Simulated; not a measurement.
Results of r²SCAN (plane waves, PAW) for TeO2 (P4₁2₁2, No. 92).

Settings: plane-wave cutoff 560 eV, 8×8×6 k mesh (along the axes of the cell as run), Fermi–Dirac smearing 0.01 eV, scalar-relativistic PAW data made under PBE.

Cell (relaxed at this level):

```
O2Te
1.0
    4.84440     0.00000     0.00000
    0.00000     4.84440     0.00000
    0.00000     0.00000     7.70375
Te O
4 8
Direct
  0.52990   0.47010   0.75000
  0.97010   0.97010   0.50000
  0.47010   0.52990   0.25000
  0.02990   0.02990   0.00000
  0.26195   0.13887   0.81598
  0.36113   0.76195   0.06598
  0.73805   0.86113   0.31598
  0.63887   0.23805   0.56598
  0.76195   0.36113   0.93402
  0.86113   0.73805   0.68402
  0.23805   0.63887   0.43402
  0.13887   0.26195   0.18402
```

Problem. What does this level give for the band gap, Γ–Γ gap and bulk modulus?

Solution. 
- band gap = 3.44 eV (on the SCF k mesh)
- Γ–Γ gap = 3.88 eV
- bulk modulus = 40.1 GPa

Note: the bulk modulus is −V dP/dV from two relaxed cells at ±2 % in volume.

Spin–orbit coupling is not included.

The computed numbers hold no vibrational or temperature effects.

Cost on a shared machine: around 18 core-minutes (rough).

The program is an electronic-structure code.
